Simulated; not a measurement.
## SrO: point defects

Consider a 16-atom supercell of SrO in the rock salt structure (space group Fm-3m, No. 225; a = 5.1599 Å) at its relaxed geometry.

One neutral defect a cell, atoms relaxed at fixed cell.

All numbers come from r2SCAN, PAW, 500 eV (no spin-orbit coupling).

```json
[
 {"variant": "perfect supercell", "pressure": "0.0 GPa", "largest displacement of a host atom from its site in the perfect cell": "–"},
 {"variant": "Te on a O site", "pressure": "14.0 GPa", "largest displacement of a host atom from its site in the perfect cell": "0.21 Å"},
 {"variant": "O on a Sr site (antisite)", "pressure": "0.0 GPa", "largest displacement of a host atom from its site in the perfect cell": "0.18 Å"},
 {"variant": "Sr interstitial (started 2.02 Å from the nearest host atom), symmetric start", "pressure": "11.6 GPa", "largest displacement of a host atom from its site in the perfect cell": "0.37 Å"},
 {"variant": "Be on a Sr site", "pressure": "-2.4 GPa", "largest displacement of a host atom from its site in the perfect cell": "0.57 Å"},
 {"variant": "Ba on a Sr site", "pressure": "2.9 GPa", "largest displacement of a host atom from its site in the perfect cell": "0.06 Å"}
]
```

Perfect SrO is a closed-shell, non-magnetic insulator; the defect cells were run spin-polarised from small starting moments. In so small a cell the defect repeats every few ångströms: this is an ordered compound, not a dilute defect. A case with no gap was solved on a k-mesh chosen for an insulator, which is coarse for it. Defects with a symmetric start kept the site's symmetry and may sit on a saddle; the others started slightly shaken. Starting moments died away for Te on an O site, Be on a Sr site and Ba on a Sr site, as expected for isovalent closed-shell substitutions. The cell with the Sr interstitial kept a moment of about 1 μB; another magnetic solution may exist there.
